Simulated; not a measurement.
GaN in the zinc blende type, held in plane at the (001) lattices named and relaxed along the normal at PBE; compressive side. Left out are strains over 5 %, unequal in-plane strains and gaps under 0.1 eV.

Method: PBE (plane waves to 420 eV, PAW). Spin–orbit coupling is left out; PBE gaps are too small against experiment.

| in-plane lattice of | in-plane strain (%) | PBE gap (eV) |
|---|---|---|
| SiC | -3.710 | 1.64 |
| AlN | -3.200 | 1.63 |
| GaN -3 % | -3.000 | 1.63 |
| AlN +1 % | -2.230 | 1.60 |
| AlN +2 % | -1.260 | 1.58 |
| GaN -1 % | -1.000 | 1.57 |
| AlN +3 % | -0.2900 | withheld |
| BP | 0 | 1.54 |

Question: Fit y = a + b x to the rows shown by least squares, with x the second column and y the third, and predict the withheld row.

Answer: The fit gives a = 1.542 and b = -0.0274, with a root-mean-square miss of 0.003 on the rows shown. At x = -0.2900 it predicts 1.55; the run gives 1.55, a miss of 0.00.
